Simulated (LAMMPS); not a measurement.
Atomistic model of a symmetric tilt boundary about [111] in Cu (fcc), boundary plane (5-72) of one grain on (7-5-2) of the other.

Level of theory: classical force field (static), pair style eam, the elements' _u3.eam files (universal-3 set of Foiles, Baskes and Daw) (LAMMPS).

The boundary energy (lowest found) comes out as 0.867 J/m² and the excess volume comes out as 0.24 Å. The Σ is 39. The rotation about the axis comes out as 32.20 °, the disorientation (full cubic symmetry) is 32.20 ° and the largest excess energy of an atom is 0.32 eV. The lattice constant at 0 K is 3.615 Å and the strongest segregation energy of Ni (against a site inside a grain; negative favours the boundary) comes out as 0.00 eV. The share of sites within 7 Å that bind Ni by over 0.05 eV is 0 % and the cost is around 2.9 core-minutes (rough).

Potential: the _u3.eam files of the LAMMPS distribution; the Cu file's header cites Foiles et al, Phys Rev B, 33, 7983 (1986).
